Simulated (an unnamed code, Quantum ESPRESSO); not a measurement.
An unnamed-code input for a self-consistent single point of Be (P1, 4 atoms in the cell) (DFT, PBE, plane waves, default PAW files):

Unnamed-code input:
```yaml
# Be
crystal:
  lattice:
    - [2.319728, 0.000000, 0.000000]
    - [-1.159864, 2.008943, 0.000000]
    - [0.000000, 0.000000, 7.463740]
  atoms:
    - { symbol: Be, position: [-0.008025, -0.031622, 0.000084] }
    - { symbol: Be, position: [0.020986, 0.011216, 0.505367] }
    - { symbol: Be, position: [0.315680, 0.672605, 0.244494] }
    - { symbol: Be, position: [0.671359, 0.347801, 0.750055] }
kpoints:
  mp_grid: { grid: [16, 16, 5] }
hamiltonian:
  xc: pbe
  pseudopotentials: { kind: paw }
scf:
  occupations: { method: gaussian, width: 0.136 eV }
output:
  forces: true
  eigenvalues: true
  stress: true
```

**Question.** Give the Quantum ESPRESSO input for the same structure, mesh, smearing and functional.

**Answer.** This is the input that was run; spellings and numerical settings could be chosen otherwise.

```fortran
&control
  calculation = 'scf'
  prefix = 'pwscf'
  outdir = './out'
  pseudo_dir = './'
  tprnfor = .true.
  tstress = .true.
/
&system
  ibrav = 0
  nat = 4
  ntyp = 1
  ecutwfc = 40
  ecutrho = 240
  occupations = 'smearing'
  smearing = 'gaussian'
  degauss = 0.0099958
/
&electrons
  conv_thr = 1.0d-10
  mixing_beta = 0.7
/
ATOMIC_SPECIES
Be     9.0122  Be.pbe-n-kjpaw_psl.1.0.0.UPF
CELL_PARAMETERS angstrom
   2.31972800     0.00000000     0.00000000
  -1.15986400     2.00894300     0.00000000
   0.00000000     0.00000000     7.46374000
ATOMIC_POSITIONS alat
Be    0.00778600   -0.02738545    0.00027027
Be    0.01537800    0.00971334    1.62602162
Be   -0.02062250    0.58249291    0.78666104
Be    0.49745850    0.30120444    2.41330686
K_POINTS automatic
16 16 5  0 0 0
```

Basis settings and potentials, where a program has them, do not carry over. This input uses DFT, PBE, plane waves, PSlibrary PAW (PBE) pseudopotentials.

The starting cell was generated: these elements placed on a structure prototype, without a prior relaxation; it need not be a known phase or ordering of this composition. Its lattice was rescaled by a random factor within 2.5 % of one. For this run, on top of that: atoms moved at random.
